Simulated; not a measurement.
A structure of (Al,V)N alloy cell Al7VN8 (rock salt start) off equilibrium:

```yaml
crystal:
  lattice:
    - [0.00000, 4.07780, 4.07780]
    - [4.07780, 0.00000, 4.07780]
    - [4.07780, 4.07780, 0.00000]
  atoms:
    - { symbol: Al, position: [0.00000, 0.00000, 0.00000] }
    - { symbol: Al, position: [0.00000, 0.00000, 0.50000] }
    - { symbol: V, position: [0.00000, 0.50000, 0.00000] }
    - { symbol: Al, position: [0.00000, 0.50000, 0.50000] }
    - { symbol: Al, position: [0.50000, 0.00000, 0.00000] }
    - { symbol: Al, position: [0.50000, 0.00000, 0.50000] }
    - { symbol: Al, position: [0.50000, 0.50000, 0.00000] }
    - { symbol: Al, position: [0.50000, 0.50000, 0.50000] }
    - { symbol: N, position: [0.25526, 0.24474, 0.25526] }
    - { symbol: N, position: [0.25526, 0.24474, 0.74474] }
    - { symbol: N, position: [0.25000, 0.75000, 0.25000] }
    - { symbol: N, position: [0.25526, 0.75526, 0.74474] }
    - { symbol: N, position: [0.74474, 0.24474, 0.25526] }
    - { symbol: N, position: [0.75000, 0.25000, 0.75000] }
    - { symbol: N, position: [0.74474, 0.75526, 0.25526] }
    - { symbol: N, position: [0.74474, 0.75526, 0.74474] }
```

Calculation: PBE (plane waves to 420 eV, PAW). Spin–orbit coupling is left out; the runs are not spin-polarised. Its k-point mesh 5×5×5, Fermi–Dirac width 0.05 eV.

Task: What forces act on the atoms (eV/Å, in the order given), and what is the pressure?

Result: 
```csv
atom,Fx,Fy,Fz
Al1,0.000,0.000,0.000
Al2,0.000,0.000,0.000
V3,0.000,0.000,0.000
Al4,0.000,0.000,0.000
Al5,0.000,0.000,0.000
Al6,0.000,0.000,0.000
Al7,0.000,0.000,0.000
Al8,0.000,0.000,0.000
N9,0.000,-0.310,0.000
N10,0.310,0.000,0.000
N11,0.000,0.000,0.000
N12,0.000,0.000,-0.310
N13,0.000,0.000,0.310
N14,0.000,0.000,0.000
N15,-0.310,0.000,0.000
N16,0.000,0.310,0.000
```

Pressure: 1.61 GPa.
